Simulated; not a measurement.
Cell and atoms of molten C100: The frame is taken from the liquid, at a set temperature of 4500 K (mean kinetic temperature of the stretch 4575 K), run with the CHGNet potential and a short-range wall. The volume is set by the preparation, not predicted. It is a model cell: composition and starting density were chosen by hand, and all elements were melted together. Levels lie close to the Fermi energy in this frame, and no moments were tried. The stretch lasted under a few ps.

```yaml
crystal:
  lattice:
    - [9.80323, 0.00000, 0.00000]
    - [0.00000, 9.80323, 0.00000]
    - [0.00000, 0.00000, 9.80323]
  atoms:
    - { symbol: C, position: [0.54969, 0.12083, 0.06842] }
    - { symbol: C, position: [0.42969, 0.27650, 0.50681] }
    - { symbol: C, position: [0.50769, 0.34646, 0.60948] }
    - { symbol: C, position: [0.38063, 0.29410, 0.96061] }
    - { symbol: C, position: [0.77759, 0.98351, 0.16853] }
    - { symbol: C, position: [0.31321, 0.34319, 0.47588] }
    - { symbol: C, position: [0.83746, 0.23829, 0.57250] }
    - { symbol: C, position: [0.39043, 0.64679, 0.84273] }
    - { symbol: C, position: [0.82470, 0.12326, 0.11175] }
    - { symbol: C, position: [0.69363, 0.77012, 0.00842] }
    - { symbol: C, position: [0.74307, 0.34972, 0.31757] }
    - { symbol: C, position: [0.07762, 0.57572, 0.56859] }
    - { symbol: C, position: [0.39916, 0.54305, 0.08650] }
    - { symbol: C, position: [0.21093, 0.31978, 0.59351] }
    - { symbol: C, position: [0.18929, 0.19413, 0.63854] }
    - { symbol: C, position: [0.42349, 0.79503, 0.64370] }
    - { symbol: C, position: [0.40993, 0.55014, 0.93716] }
    - { symbol: C, position: [0.79878, 0.09384, 0.56184] }
    - { symbol: C, position: [0.76228, 0.97849, 0.53415] }
    - { symbol: C, position: [0.16899, 0.86985, 0.42183] }
    - { symbol: C, position: [0.95114, 0.21044, 0.09395] }
    - { symbol: C, position: [0.96901, 0.31154, 0.85989] }
    - { symbol: C, position: [0.67141, 0.19899, 0.10954] }
    - { symbol: C, position: [0.89431, 0.32526, 0.72190] }
    - { symbol: C, position: [0.90075, 0.22959, 0.44406] }
    - { symbol: C, position: [0.45269, 0.66229, 0.70332] }
    - { symbol: C, position: [0.12144, 0.46217, 0.78472] }
    - { symbol: C, position: [0.49545, 0.84389, 0.16617] }
    - { symbol: C, position: [0.57124, 0.88860, 0.42661] }
    - { symbol: C, position: [0.13189, 0.84047, 0.64730] }
    - { symbol: C, position: [0.15981, 0.65764, 0.50526] }
    - { symbol: C, position: [0.49291, 0.16735, 0.93725] }
    - { symbol: C, position: [0.20635, 0.47698, 0.10987] }
    - { symbol: C, position: [0.41104, 0.95413, 0.66631] }
    - { symbol: C, position: [0.30425, 0.05581, 0.33893] }
    - { symbol: C, position: [0.07164, 0.72925, 0.87292] }
    - { symbol: C, position: [0.96379, 0.75064, 0.43676] }
    - { symbol: C, position: [0.71670, 0.54123, 0.45882] }
    - { symbol: C, position: [0.62726, 0.61296, 0.54519] }
    - { symbol: C, position: [0.21127, 0.05887, 0.07170] }
    - { symbol: C, position: [0.08121, 0.55243, 0.02060] }
    - { symbol: C, position: [0.78175, 0.56619, 0.83343] }
    - { symbol: C, position: [0.01144, 0.22140, 0.97193] }
    - { symbol: C, position: [0.96117, 0.77853, 0.92830] }
    - { symbol: C, position: [0.55848, 0.21501, 0.67662] }
    - { symbol: C, position: [0.28147, 0.96104, 0.43777] }
    - { symbol: C, position: [0.46269, 0.15427, 0.46718] }
    - { symbol: C, position: [0.25829, 0.23631, 0.96339] }
    - { symbol: C, position: [0.50531, 0.43697, 0.74401] }
    - { symbol: C, position: [0.84756, 0.52822, 0.97609] }
    - { symbol: C, position: [0.66798, 0.91217, 0.09759] }
    - { symbol: C, position: [0.16697, 0.43811, 0.65081] }
    - { symbol: C, position: [0.89568, 0.90296, 0.12071] }
    - { symbol: C, position: [0.55812, 0.22195, 0.82839] }
    - { symbol: C, position: [0.42357, 0.11292, 0.31847] }
    - { symbol: C, position: [0.29530, 0.96589, 0.07436] }
    - { symbol: C, position: [0.06385, 0.21580, 0.43149] }
    - { symbol: C, position: [0.03443, 0.90766, 0.20890] }
    - { symbol: C, position: [0.15242, 0.19238, 0.31572] }
    - { symbol: C, position: [0.70671, 0.87682, 0.45117] }
    - { symbol: C, position: [0.87267, 0.49775, 0.70901] }
    - { symbol: C, position: [0.66530, 0.33300, 0.18285] }
    - { symbol: C, position: [0.15504, 0.05968, 0.20055] }
    - { symbol: C, position: [0.93224, 0.48006, 0.07631] }
    - { symbol: C, position: [0.49720, 0.06455, 0.60555] }
    - { symbol: C, position: [0.09439, 0.11193, 0.57973] }
    - { symbol: C, position: [0.63994, 0.49315, 0.12953] }
    - { symbol: C, position: [0.21665, 0.56204, 0.39086] }
    - { symbol: C, position: [0.06148, 0.98050, 0.62435] }
    - { symbol: C, position: [0.39165, 0.87723, 0.11113] }
    - { symbol: C, position: [0.96588, 0.31756, 0.18060] }
    - { symbol: C, position: [0.27988, 0.58864, 0.14262] }
    - { symbol: C, position: [0.62724, 0.77763, 0.12747] }
    - { symbol: C, position: [0.10264, 0.57227, 0.87653] }
    - { symbol: C, position: [0.50779, 0.45386, 0.13028] }
    - { symbol: C, position: [0.40935, 0.43185, 0.87023] }
    - { symbol: C, position: [0.14722, 0.15803, 0.98416] }
    - { symbol: C, position: [0.26712, 0.69810, 0.81715] }
    - { symbol: C, position: [0.04330, 0.85846, 0.33442] }
    - { symbol: C, position: [0.53893, 0.55134, 0.65409] }
    - { symbol: C, position: [0.21255, 0.77773, 0.52949] }
    - { symbol: C, position: [0.45823, 0.90731, 0.52852] }
    - { symbol: C, position: [0.83019, 0.77489, 0.47501] }
    - { symbol: C, position: [0.09663, 0.30387, 0.23150] }
    - { symbol: C, position: [0.30064, 0.82630, 0.69108] }
    - { symbol: C, position: [0.26885, 0.43296, 0.36654] }
    - { symbol: C, position: [0.96096, 0.78939, 0.73365] }
    - { symbol: C, position: [0.26052, 0.61979, 0.28032] }
    - { symbol: C, position: [0.19846, 0.39671, 0.25173] }
    - { symbol: C, position: [0.71585, 0.47650, 0.32073] }
    - { symbol: C, position: [0.43075, 0.31798, 0.11520] }
    - { symbol: C, position: [0.77345, 0.61363, 0.04806] }
    - { symbol: C, position: [0.43204, 0.19195, 0.17958] }
    - { symbol: C, position: [0.79719, 0.63392, 0.52758] }
    - { symbol: C, position: [0.84463, 0.78708, 0.79642] }
    - { symbol: C, position: [0.90495, 0.78884, 0.04928] }
    - { symbol: C, position: [0.20471, 0.77705, 0.92612] }
    - { symbol: C, position: [0.10426, 0.32565, 0.82015] }
    - { symbol: C, position: [0.78860, 0.37707, 0.64137] }
    - { symbol: C, position: [0.92374, 0.59434, 0.60394] }
```

These are PBE-D3(BJ), scalar-relativistic without spin-orbit coupling (plane waves to 420 eV, PAW) values and carry that method's errors. Sampling: one k-point at (1/4, 1/4, 1/4); Fermi-Dirac width 0.1 eV; no spin polarisation. One k-point is coarse where levels lie close to the Fermi energy, as here: forces can move by some tenths of an eV/Å on a denser mesh.

Q: What static pressure (without the ions' kinetic part) does the frame have on this sampling and cutoff?

A: 4.19 GPa

Q: Give the DFT forces beside those of the CHGNet potential, and the mean absolute difference of the components.

A: 
```
atom     Fx     Fy     Fz  Fx CHGNet  Fy CHGNet  Fz CHGNet
----  -----  -----  -----  ---------  ---------  ---------
C1    -0.59   1.45   0.75      -2.10       2.68       2.42
C2     2.15   5.48   0.90      -0.63       4.58      -0.63
C3     1.54  -5.84   3.96       1.75      -4.03       5.76
C4     4.04   1.51   0.38       3.21      -0.01       0.85
C5     3.65   0.80  -4.44       2.26       0.51      -4.96
C6    -5.06   1.57  -1.49      -2.47       1.16      -0.38
C7     0.28   0.05   0.27       0.04      -0.91      -0.09
C8     1.81   2.70  -6.03       1.29       2.25      -3.20
C9    -5.19   0.62   1.85      -4.79       0.24       1.76
C10    2.47  -2.63  -0.29       2.56      -2.77       0.83
C11    0.40  -3.63  -3.59      -0.19      -2.24      -3.17
C12   -6.72  -4.90   4.66      -3.19      -5.20       4.03
C13    0.10   1.91  -3.05       1.65       1.76      -1.87
C14    3.44   2.88  -2.81       1.74       1.90      -1.87
C15   -0.93  -0.94   1.90      -1.48      -1.13       1.28
C16    5.24  -2.15  -1.80       3.43      -1.03      -2.09
C17    0.32  -1.94   2.85       0.55      -0.77       1.99
C18    0.68   4.93   1.89       0.47       3.21       1.53
C19   -1.22  -0.89  -1.02      -1.40       0.17      -1.04
C20    4.59   2.85  -0.90       3.81       1.28       0.47
C21   -7.30  -4.45   2.87      -5.49      -3.37       1.00
C22    1.02  -4.22  -1.72       1.90      -1.71      -1.42
C23    2.29   0.42   0.68       2.95      -0.10      -0.19
C24   -0.73   0.47   3.50      -0.21       0.74       0.75
C25    4.14   1.11  -1.65       3.14       1.43      -1.27
C26    4.32  -1.75   0.79       2.28      -1.39       1.18
C27    2.63  -0.40  -0.25       1.37      -0.71       0.18
C28    8.37  -5.01   2.69       6.34      -3.41       2.54
C29   -2.19  -1.51   0.83       0.05      -0.54       1.57
C30   -2.97   5.58  -0.42      -0.26       5.01      -0.59
C31    1.18  -5.79  -4.20       1.58      -5.14      -3.89
C32    2.12   1.74  -1.47       1.27       3.16      -1.46
C33   -4.57  -1.10   0.04      -4.86      -0.43       0.87
C34    0.68   1.02   1.39       2.33       1.62       0.53
C35   -2.92  -1.63  -0.87      -2.46      -1.46       0.01
C36    3.83  -1.82  -0.17       1.73      -1.98      -1.65
C37   -1.01   4.91  -3.97      -1.90       5.06      -4.21
C38   -3.23   0.24  -3.85      -1.76      -0.62      -1.97
C39    1.55  -4.05   0.78       2.23      -2.91       0.58
C40   -5.94   4.76  -0.26      -4.49       3.14      -0.15
C41   -0.68  -6.05   2.91       0.28      -5.77       3.20
C42    4.39  -2.66  -0.24       3.59      -0.89      -0.93
C43    0.43  -2.08  -2.78      -0.64      -1.74      -1.00
C44   -5.74   0.48  -0.85      -5.38       1.24       0.34
C45   -0.90  -1.48   5.11      -1.11      -0.79       3.38
C46   -1.42  -2.36  -2.15      -0.88      -0.90      -2.32
C47    1.00  -5.90  -1.61       1.81      -4.71      -1.23
C48   -5.59   0.08  -3.06      -3.59       0.65      -2.29
C49   -1.51  -1.46  -3.82      -1.20      -1.66      -4.65
C50   -3.33  -0.21  -6.63      -1.20      -1.01      -4.76
C51    1.00   3.18  -0.36       0.84       1.07       0.09
C52   -3.68   5.63  -0.33      -3.65       5.92      -1.13
C53    2.34   0.83   5.59       4.14       0.88       5.10
C54   -0.15  -2.56  -4.81       0.34      -3.46      -2.60
C55    2.91   4.22  -0.82       1.23       3.89      -0.77
C56    6.64  -8.20  -1.19       5.55      -6.58      -1.23
C57   -4.58  -3.94   1.00      -4.26      -4.45       3.47
C58   -0.60   4.01  -1.09      -1.42       3.84      -1.30
C59   -4.12  -2.50  -1.14      -3.12      -3.00      -2.68
C60    2.94  -0.40   2.13       3.13      -1.32       0.96
C61   -3.08  -0.95  -0.76      -2.31      -0.25       0.97
C62    4.42  -2.14  -0.77       3.72      -0.76       0.29
C63   -1.97  -1.65   6.30      -3.18      -1.13       6.03
C64    6.18  -0.11   0.57       5.55      -0.81       1.01
C65   -0.68   3.83  -0.08      -1.68       2.76      -2.14
C66    0.53  -1.16   0.01       1.15       0.05      -0.96
C67    2.20  -3.72   2.93       2.94      -1.78       1.97
C68    0.17   4.91   2.25       0.38       4.01       1.72
C69    1.92  -1.94  -0.01       2.06      -1.09      -0.21
C70   -7.75   3.99  -2.61      -5.99       3.60      -2.55
C71    1.36   3.20  -0.88      -0.62       4.11      -2.29
C72    2.09   4.92   5.74       2.31       2.25       1.63
C73   -7.04   2.04   3.69      -4.16       1.16       2.21
C74   -0.98   1.71   0.22      -0.30       0.83       0.79
C75   -4.11   0.38  -0.19      -3.11       0.37       0.25
C76    3.69  -3.85  -2.66       2.91      -3.25      -2.46
C77    2.92   1.46  -1.93       2.36       1.46      -1.56
C78    0.94   6.33   2.39       0.14       6.35       0.29
C79    1.17  -3.11   4.88       1.02      -2.79       4.25
C80   -1.21   6.10   2.48      -1.61       4.79       2.43
C81   -3.94   3.72   1.03      -2.99       3.50       1.08
C82   -1.05  -2.62  -3.80      -0.66      -1.31      -2.01
C83   -0.30  -2.03  -2.91      -1.21      -1.92      -1.35
C84    0.49   0.84   2.52       1.91       0.17       1.40
C85   -6.28   2.93   2.02      -8.10      -0.49       3.12
C86    0.64  -2.49   3.42       0.32      -1.42       2.10
C87    5.39   0.02  -2.93       3.61      -1.36      -1.90
C88    1.82   3.17  -3.55       0.00       2.18      -0.95
C89   -1.25   0.53  -7.35      -0.90       0.68      -5.68
C90    0.06   4.55   5.39      -0.28       2.98       2.23
C91    1.01   1.50  -0.12      -0.77       0.34       0.71
C92   -4.38   1.94   2.92      -6.45       2.68       3.05
C93    3.04  -2.53   1.54       4.10      -2.91      -0.55
C94    1.23   3.82   1.61       0.25       2.22      -0.04
C95   -0.95  -0.54   2.82       0.89      -0.95       2.96
C96   -1.35   0.54   0.31      -0.68       0.14      -1.10
C97   -2.35  -1.01  -1.82      -0.19      -1.08      -1.95
C98    1.44   1.34   0.49      -0.39       1.16       0.16
C99    0.41  -1.55   0.89       1.07      -1.40       1.15
C100   3.92  -3.35   1.34       2.18      -2.34       2.20
```
(forces in eV/Å)
Mean absolute difference 0.948 eV/Å against an r.m.s. DFT component of 3.08 eV/Å.
